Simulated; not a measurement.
## (CdTe)11/(HgSe)4 zinc blende (111) superlattice on HgSe

A (111) superlattice of 11 double layers of CdTe and 4 of HgSe (both in the zinc blende type), in-plane lattice that of HgSe; the cell holds Cd11Te11Hg4Se4.

These are PBE (plane waves to 420 eV, PAW) values and carry that method's errors. No spin–orbit coupling; with elements this heavy it can move edges by tenths of an eV. Its k-point mesh 9×9×1, Fermi–Dirac width 0.01 eV.

period: 58.31 Å
in-plane lattice vector: 4.427 Å
strain of bulk CdTe held on this lattice, in plane and along the normal: -5.43 %, then +4.30 %
PBE gap of the superlattice over the mesh and listed points off it: under 0.05 eV
slope of the mean potential energy in CdTe: -0.4 MV/cm × e
slope of the mean potential energy in HgSe: +1.5 MV/cm × e

```yaml
crystal:
  lattice:
    - [4.42679, 0.00000, 0.00000]
    - [-2.21340, 3.83371, 0.00000]
    - [0.00000, 0.00000, 58.30814]
  atoms:
    - { symbol: Cd, position: [0.00000, 0.00000, 0.99933] }
    - { symbol: Te, position: [0.00000, 0.00000, 0.04844] }
    - { symbol: Cd, position: [0.33333, 0.66667, 0.06810] }
    - { symbol: Te, position: [0.33333, 0.66667, 0.11681] }
    - { symbol: Cd, position: [0.66667, 0.33333, 0.13649] }
    - { symbol: Te, position: [0.66667, 0.33333, 0.18518] }
    - { symbol: Cd, position: [0.00000, 0.00000, 0.20489] }
    - { symbol: Te, position: [0.00000, 0.00000, 0.25356] }
    - { symbol: Cd, position: [0.33333, 0.66667, 0.27328] }
    - { symbol: Te, position: [0.33333, 0.66667, 0.32194] }
    - { symbol: Cd, position: [0.66667, 0.33333, 0.34166] }
    - { symbol: Te, position: [0.66667, 0.33333, 0.39032] }
    - { symbol: Cd, position: [0.00000, 0.00000, 0.41004] }
    - { symbol: Te, position: [0.00000, 0.00000, 0.45869] }
    - { symbol: Cd, position: [0.33333, 0.66667, 0.47842] }
    - { symbol: Te, position: [0.33333, 0.66667, 0.52707] }
    - { symbol: Cd, position: [0.66667, 0.33333, 0.54680] }
    - { symbol: Te, position: [0.66667, 0.33333, 0.59546] }
    - { symbol: Cd, position: [0.00000, 0.00000, 0.61519] }
    - { symbol: Te, position: [0.00000, 0.00000, 0.66385] }
    - { symbol: Cd, position: [0.33333, 0.66667, 0.68363] }
    - { symbol: Te, position: [0.33333, 0.66667, 0.73227] }
    - { symbol: Hg, position: [0.66667, 0.33333, 0.75250] }
    - { symbol: Se, position: [0.66667, 0.33333, 0.79835] }
    - { symbol: Hg, position: [0.00000, 0.00000, 0.81398] }
    - { symbol: Se, position: [0.00000, 0.00000, 0.86033] }
    - { symbol: Hg, position: [0.33333, 0.66667, 0.87592] }
    - { symbol: Se, position: [0.33333, 0.66667, 0.92231] }
    - { symbol: Hg, position: [0.66667, 0.33333, 0.93791] }
    - { symbol: Se, position: [0.66667, 0.33333, 0.98445] }
```
